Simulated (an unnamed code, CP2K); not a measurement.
A CP2K input for a self-consistent single point of Hf2Ni (I4/mcm, 6 atoms in the cell) (DFT LDA (Pade form), GPW, DZVP-MOLOPT-SR-GTH basis, GTH-PADE potentials (GTH_POTENTIALS)):

```
&GLOBAL
  PROJECT run
  RUN_TYPE ENERGY_FORCE
  PRINT_LEVEL LOW
&END GLOBAL
&FORCE_EVAL
  METHOD Quickstep
  STRESS_TENSOR ANALYTICAL
  &DFT
    BASIS_SET_FILE_NAME BASIS_MOLOPT
    POTENTIAL_FILE_NAME GTH_POTENTIALS
    &QS
      METHOD GPW
      EPS_DEFAULT 1E-10
    &END QS
    &MGRID
      CUTOFF 600
      REL_CUTOFF 40
      NGRIDS 5
    &END MGRID
    &SCF
      SCF_GUESS ATOMIC
      EPS_SCF 1E-6
      MAX_SCF 100
      ADDED_MOS 14
      &DIAGONALIZATION
        ALGORITHM STANDARD
      &END DIAGONALIZATION
      &MIXING
        METHOD BROYDEN_MIXING
        ALPHA 0.3
        NBUFFER 12
      &END MIXING
      &SMEAR ON
        METHOD FERMI_DIRAC
        ELECTRONIC_TEMPERATURE [K] 1160.45
      &END SMEAR
    &END SCF
    &KPOINTS
      SCHEME MONKHORST-PACK 6 6 6
      GAMMA_CENTERED T
    &END KPOINTS
    &XC
      &XC_FUNCTIONAL PADE
      &END XC_FUNCTIONAL
    &END XC
    &PRINT
      &MO
        EIGENVALUES T
        OCCUPATION_NUMBERS T
        NDIGITS 8
        FILENAME mo
        &EACH
          QS_SCF 0
        &END EACH
        ADD_LAST NUMERIC
      &END MO
      &MULLIKEN OFF
      &END MULLIKEN
    &END PRINT
  &END DFT
  &SUBSYS
    &CELL
      ABC 5.20113900 5.20113862 5.20113926
      ALPHA_BETA_GAMMA 104.67703356 104.67703677 119.55504468
      PERIODIC XYZ
    &END CELL
    &COORD
      SCALED
      Hf       0.83439000     0.66561000     0.50000000
      Hf       0.16561000     0.33439000     0.50000000
      Hf       0.66561000     0.16561000     0.83122000
      Hf       0.33439000     0.83439000     0.16878000
      Ni       0.75000000     0.75000000     0.00000000
      Ni       0.25000000     0.25000000     0.00000000
    &END COORD
    &KIND Hf
      BASIS_SET DZVP-MOLOPT-SR-GTH-q12
      POTENTIAL GTH-PADE-q12
    &END KIND
    &KIND Ni
      BASIS_SET DZVP-MOLOPT-SR-GTH-q18
      POTENTIAL GTH-PADE-q18
    &END KIND
  &END SUBSYS
  &PRINT
    &FORCES ON
    &END FORCES
    &STRESS_TENSOR ON
    &END STRESS_TENSOR
  &END PRINT
&END FORCE_EVAL
```

### Question
Write the same calculation as an input for the unnamed code.

### Answer
This is the input that was run; spellings and numerical settings could be chosen otherwise.

Unnamed-code input:
```yaml
crystal:
  lattice:
    - [-3.177870, 3.177870, 2.618040]
    - [3.177870, -3.177870, 2.618040]
    - [3.177870, 3.177870, -2.618040]
  atoms:
    - { symbol: Hf, position_ang: [1.052574, 2.125296, 2.618040] }
    - { symbol: Hf, position_ang: [2.125296, 1.052574, 0.000000] }
    - { symbol: Hf, position_ang: [1.052574, 4.230444, 0.000000] }
    - { symbol: Hf, position_ang: [2.125296, -1.052574, 2.618040] }
    - { symbol: Ni, position_ang: [0.000000, -0.000000, 3.927060] }
    - { symbol: Ni, position_ang: [0.000000, 0.000000, 1.309020] }
kpoints:
  mp_grid: { grid: [6, 6, 6] }
hamiltonian:
  xc: lda
  pseudopotentials: { paw: { folder: ./paw }, kind: paw }
scf:
  occupations: { method: fermi_dirac, width: 0.0073 Ry }
output:
  forces: true
  eigenvalues: true
  stress: true
```

Basis, cutoffs, solver keys and any potentials are the target program's own. This input uses DFT, LDA (PW92), plane waves, PAW files made with PBE. LDA parametrisations can differ slightly between programs. The width in Ry is rounded to four decimals.

The starting cell comes from a database of computed structures (which also holds hypothetical and non-ambient phases and stackings), without a prior relaxation at this level.
